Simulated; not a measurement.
Base system: CdF₂ in the fluorite structure (space group Fm-3m, No. 225; a = 5.4815 Å). Axes: x, y, z lie along the cube axes.

Level of theory: PBE, PAW, 420 eV (spin-orbit coupling left out).

Before the change:

Pressure: 0.00 GPa
Smallest direct gap: 3.47 eV

It is then changed as follows: the cell is stretched by 1.50 % along z with no lateral relaxation, atoms relaxed at fixed cell.

Question: Estimate the effect on the pressure.

Answer: The pressure (mean of the normal stresses, compression positive) goes from zero to -1.34 GPa.

Question: How does this affect the energy relative to the base?

Answer: The energy grows by 1.6 meV/atom.

Question: What does the calculation give for the smallest direct gap after the change?

Answer: The smallest direct gap decreases by 0.067 eV to 3.41 eV.

The cells carry an imposed strain or load. Stability against distortions was not tested.
